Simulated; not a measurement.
The parent structure is ZnS in the zinc blende structure (space group F-43m, No. 216; a = 5.357 Å).

Perturbation: Se takes the place of S on all its sites, then cell and atoms are relaxed.

Levels (PAW): PBEsol (420 eV, no spin-orbit coupling); r2SCAN (500 eV, no spin-orbit coupling).

The geometry is relaxed with PBEsol.

- PBEsol band gap = 1.24 eV
- PBEsol hole mass = 0.096, 0.58, 0.58 mₑ
- PBEsol pressure = 0.00 GPa

With r2SCAN at the same geometry, the band gap rises by 0.70 eV (1.24 eV → 1.94 eV); the hole mass (degenerate bands, along [100]) changes from 0.096, 0.58, 0.58 mₑ to 0.14, 0.58, 0.58 mₑ; the pressure goes from zero to 1.15 GPa.

Higher levels are single points at the geometry relaxed with the first level. Effective masses come from finite differences of ±0.01 Å⁻¹. Relaxations keep the symmetry of their start, so a distortion to a lower symmetry or another phase is not found.
